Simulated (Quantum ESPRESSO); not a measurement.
# Quick settings and what they miss: ZnCu (P1, 2 atoms in the cell)

Self-consistent single point.

```yaml
crystal:
  lattice:
    - [2.92055, 0.00000, 0.00000]
    - [0.00000, 2.92055, 0.00000]
    - [0.00000, 0.00000, 2.92055]
  atoms:
    - { symbol: Zn, position: [0.48547, 0.50845, 0.48835] }
    - { symbol: Cu, position: [0.01452, 0.99154, 0.01165] }
```

Level of theory: LDA (PZ), PSlibrary PAW (LDA) pseudopotentials (plane waves; Quantum ESPRESSO).

Base settings: ecutwfc = 55 Ry; ecutrho = 330 Ry; occupations = smearing; smearing = marzari-vanderbilt; degauss = 0.0147 Ry; potentials = {Zn: Zn.pz-dn-kjpaw_psl.1.0.0.UPF, Cu: Cu.pz-dn-kjpaw_psl.1.0.0.UPF}; K_POINTS = automatic 9 9 9 1 1 1; conv_thr = 1e-10 Ry; mixing_beta = 0.7.

Tight run (finer mesh or higher cutoff; not a proven limit): ecutwfc: 55 Ry → 77 Ry; ecutrho: 330 Ry → 462 Ry; conv_thr: 1e-10 Ry → 7.3e-11 Ry; K_POINTS: automatic 9 9 9 1 1 1 → automatic 13 13 13 1 1 1. It gave Fermi level (on the code's own zero) 12.63 eV; pressure -6.44 GPa; largest force (vector length) 0.557 eV/Å.

Quick runs, as changes from the base:
- A: the base itself
- B: ecutwfc: 55 Ry → 25 Ry; ecutrho: 330 Ry → 150 Ry; smearing: marzari-vanderbilt → fermi-dirac; degauss: 0.0147 Ry → 0.019992 Ry; pseudopotentials: {Zn: Zn.pz-dn-kjpaw_psl.1.0.0.UPF, Cu: Cu.pz-dn-kjpaw_psl.1.0.0.UPF} → {Zn: Zn.pbe-dn-kjpaw_psl.1.0.0.UPF, Cu: Cu.pbe-dn-kjpaw_psl.1.0.0.UPF}; K_POINTS: automatic 9 9 9 1 1 1 → automatic 8 8 8 1 1 1; input_dft: default → pbesol [PBEsol]
- C: ecutwfc: 55 Ry → 35 Ry; ecutrho: 330 Ry → 210 Ry; conv_thr: 1e-10 Ry → 7.3e-05 Ry; pseudopotentials: {Zn: Zn.pz-dn-kjpaw_psl.1.0.0.UPF, Cu: Cu.pz-dn-kjpaw_psl.1.0.0.UPF} → {Zn: Zn.pbe-dn-kjpaw_psl.1.0.0.UPF, Cu: Cu.pbe-dn-kjpaw_psl.1.0.0.UPF}; K_POINTS: automatic 9 9 9 1 1 1 → automatic 4 4 4 1 1 1; input_dft: default → pbesol [PBEsol]
- D: ecutwfc: 55 Ry → 40 Ry; ecutrho: 330 Ry → 240 Ry; smearing: marzari-vanderbilt → fermi-dirac; degauss: 0.0147 Ry → 0.0099958 Ry; conv_thr: 1e-10 Ry → 7.3e-05 Ry; pseudopotentials: {Zn: Zn.pz-dn-kjpaw_psl.1.0.0.UPF, Cu: Cu.pz-dn-kjpaw_psl.1.0.0.UPF} → {Zn: Zn.pbe-dn-kjpaw_psl.1.0.0.UPF, Cu: Cu.pbe-dn-kjpaw_psl.1.0.0.UPF}; K_POINTS: automatic 9 9 9 1 1 1 → automatic 6 6 6 1 1 1; input_dft: default → pbesol [PBEsol]
- E: ecutwfc: 55 Ry → 35 Ry; ecutrho: 330 Ry → 210 Ry; degauss: 0.0147 Ry → 0.036749 Ry; pseudopotentials: {Zn: Zn.pz-dn-kjpaw_psl.1.0.0.UPF, Cu: Cu.pz-dn-kjpaw_psl.1.0.0.UPF} → {Zn: Zn.pbe-dn-kjpaw_psl.1.0.0.UPF, Cu: Cu.pbe-dn-kjpaw_psl.1.0.0.UPF}; K_POINTS: automatic 9 9 9 1 1 1 → automatic 8 8 8 1 1 1; input_dft: default → pbesol [PBEsol]
- F: ecutwfc: 55 Ry → 28 Ry; ecutrho: 330 Ry → 168 Ry; K_POINTS: automatic 9 9 9 1 1 1 → automatic 2 2 2 1 1 1

Energies are extrapolated to zero smearing width, which holds to low order in the width alone (under cold and Methfessel-Paxton smearing the free energy itself is taken).

Dashes: energy of B, C, D, E, another energy zero; pressure of C, D, not trusted under this conv_thr with d or f elements; time of C, D, F, under 30 s.

† marks runs with another functional, U, potentials or spin treatment: their distance from the tight run is not a convergence error alone.

The count of work is k-points × plane waves × bands × iterations; it is no time. Core times come from one kind of shared machine and are given to one figure; runs under 30 s give none.

The starting cell comes from a database of computed structures (which also holds hypothetical and non-ambient phases and stackings), without a prior relaxation at this level. Its atoms were displaced at random from the sites of space group no. 221. Spin polarisation is off. In the base run, with a pressure of about -7 GPa the cell is away from its equilibrium volume at this level.

```
run  energy less tight (meV/atom)  pressure less tight (GPa)  largest miss in a force vector (eV/Å)  count of work / tight  core time / tight (rough)
---  ----------------------------  -------------------------  -------------------------------------  ---------------------  -------------------------
A                            10.5                      -1.05                                  0.029                   0.20                        0.3
B†                              –                    -269.15                                  0.257                  0.048                       0.09
C†                              –                          –                                  0.062                 0.0054                          –
D†                              –                          –                                  0.070                  0.022                          –
E†                              –                      -3.31                                  0.050                  0.072                        0.1
F                          2730.5                    -118.03                                  0.085                0.00078                          –
```

Among the runs at the tight run's level, the energy misses run from 10.5 to 2730.5 meV/atom.
